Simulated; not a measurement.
A working input for RbNdTe₂ (R-3m, 4 atoms in the cell) (DFT, PBEsol, plane waves, default PAW files made with PBE):

Input:
```yaml
# RbNdTe2
crystal:
  lattice:
    - [2.299000, 1.327328, 8.455000]
    - [-2.299000, 1.327328, 8.455000]
    - [0.000000, -2.654657, 8.455000]
  atoms:
    - { symbol: Te, position_ang: [-0.000000, -0.000000, 6.713532] }
    - { symbol: Te, position_ang: [-0.000000, -0.000001, 18.651468] }
    - { symbol: Nd, position_ang: [0.000000, 0.000000, 0.000000], spin: 3.0 }
    - { symbol: Rb, position_ang: [0.000000, -0.000000, 12.682500] }
kpoints:
  mp_grid:
    grid: [7, 7, 7]
hamiltonian:
  xc: pbesol
  pseudopotentials:
    kind: paw
magnetization:
  spin_polarized: true
scf:
  occupations:
    method: cold
    width: 0.1
output:
  forces: true
  eigenvalues: true
  stress: true
```

The run converged in 22 iterations: free energy E − TS (on the zero of these files) -24260.9755 eV; top of the valence band (on the code's own zero) 6.59 eV; gap on the k-point mesh 0.41 eV; pressure -0.64 GPa; largest force (vector length) 0.165 eV/Å; size of the cell's spin moment 3.00 μB. Each of these slips is then made, one at a time:

(1) The atoms keep their fractional coordinates, so their `position_ang` values shrink by the same factor as the lattice (those lines are not shown).
```diff
-    - [2.299000, 1.327328, 8.455000]
-    - [-2.299000, 1.327328, 8.455000]
-    - [0.000000, -2.654657, 8.455000]
+    - [1.216578, 0.702392, 4.474193]
+    - [-1.216578, 0.702392, 4.474193]
+    - [0.000000, -1.404784, 4.474193]
```

(2)
```diff
+  max_iter: 4
```

Question: What happens in each case?

Answer: 
(1) Cell lengths in the wrong unit (bohr against Å). The run converged in 30 iterations without an error; against the sound input the free energy goes up by 56.4 eV/atom, the pressure goes from -0.64 to 3135 GPa, the largest force goes from 0.165 to 101.4 eV/Å, no clean gap remains on the mesh (levels overlap or are partly filled), against 0.41 eV before and the size of the net moment goes from 0.75 to 0.00 μB/atom.

(2) An iteration limit that is too low. The run ended unconverged after 2 iterations, since 2 of the 4 allowed were kept for the SCF that was to follow this first one.
```
did not converge after 2 iterations: dr2 = 1.82e2 (threshold 1.00e-7), under the density mixer `msr1`, which `scf.mixing.algorithm: auto` chose by the deck's other keys (type `scf.mixing.algorithm: msr1` to keep it); raise `scf.max_iter`, which need not help a stalled SCF, or adjust the mixing (`scf.mixing`) or, under a smearing, its width (`scf.oc [...]
```

The starting cell comes from a database of published, mostly measured structures (it also holds non-ambient and calculated ones), without a prior relaxation at this level. Spin-orbit coupling is off. With one magnetic atom in the cell only a parallel order is possible. With U or open f shells several self-consistent states can exist. The f electrons are in the valence without U or exact exchange, which can misplace them near the Fermi level. Spin-orbit terms, which matter for f shells, are left out. The program's pressure includes its estimate of the finite-basis (Pulay) stress.

Left out of this page: 3 runs of the series with a known weakness of the program.
